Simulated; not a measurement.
## SiO2, alloy series

Consider SiO2 in the rutile structure (space group P4_2/mnm, No. 136).

SiO2 has the tetragonal space group P4₂/mnm (No. 136), the rutile structure, Pearson symbol tP6. Lattice parameters: a = 4.1848 Å, b = 4.1848 Å, c = 2.6684 Å, α = 90.00°, β = 90.00°, γ = 90.00°. Si on 2a sees 6 O at 1.760–1.812 Å (octahedral). O on 4g sees 3 Si at 1.760–1.812 Å (trigonal planar). (Neighbours: up to the widest gap in distance over summed covalent radii, below 1.35, at either atom.)

The other end (x = 1) is SiC2 in the rutile structure (space group P4_2/mnm, No. 136; a hypothetical phase, not in the database extracts checked): 10.02 Å³/atom, gap zero; this end may not be an ambient phase.

C replaces a fraction x of O; each row is one arrangement (x, atoms in the cell, starting space group or random), fully relaxed.

All numbers come from r2SCAN, no spin-orbit coupling, earlier PAW set.

Notes on the quantities. mixing energy: to 0.01 eV only: unlike meshes or grids; against an end that may be hypothetical.

| variant | volume per atom | mixing energy |
|---|---|---|
| base | 7.79 Å³ | – |
| x(C) = 0.25, 12 atoms, C2/m | 8.47 Å³ | +0.22 eV/atom |
| x(C) = 0.25, 12 atoms, Cmmm | 8.56 Å³ | +0.25 eV/atom |
| x(C) = 0.5, 12 atoms, Pmm2 | 9.85 Å³ | +0.09 eV/atom |

A trial with spin polarisation found a lower state for one case, which could not be relaxed; the values given are those without spin. These are small ordered cells, not random alloys; other orderings at the same x differ. Stability against distortions was not tested. All final runs are without spin polarisation. Under x(C) = 0.5, 12 atoms, Pmm2 the cell changed shape so far that it is another structure. A zero or small gap of Si2CO3 can be the functional's error rather than a property of the material.
